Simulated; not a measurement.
Ti on a cation site across 4 hosts. Calculation: PBE, PAW (plane waves to 420 eV). Charged cells are image-corrected; levels hold to tenths of an eV, spin–orbit coupling is left out, only levels at least 0.1 eV inside the gap count, hosts with a level within 0.25 eV of an edge are left out, and each defect is the lowest state found from one start.

```json
[
 {"host": "corundum", "site at the start": "the Al site", "sites, k-points": "120, 2×2×2 Γ-centred", "gap (eV)": "5.85", "localised charge states": "+1, 0, −1", "levels above the VBM (eV)": "(+1/0) 3.45; (0/−1) 5.22"},
 {"host": "bixbyite In2O3", "site at the start": "the In site of lower symmetry", "sites, k-points": "80, 2×2×2 Γ-centred", "gap (eV)": "0.94", "localised charge states": "+1", "levels above the VBM (eV)": "none; +1 throughout"},
 {"host": "alpha quartz", "site at the start": "the Si site", "sites, k-points": "243, Γ-point", "gap (eV)": "5.68", "localised charge states": "0, −1", "levels above the VBM (eV)": "(0/−1) 5.41"},
 {"host": "wurtzite AlN", "site at the start": "the Al site", "sites, k-points": "96, 2×2×2 shifted", "gap (eV)": "4.03", "localised charge states": "+1, 0", "levels above the VBM (eV)": "(+1/0) 3.07"}
]
```

The lowest level as a share of the gap: corundum: 3.45 / 5.85 = 0.59; wurtzite AlN: 3.07 / 4.03 = 0.76; alpha quartz: 5.41 / 5.68 = 0.95. No level in bixbyite In2O3.
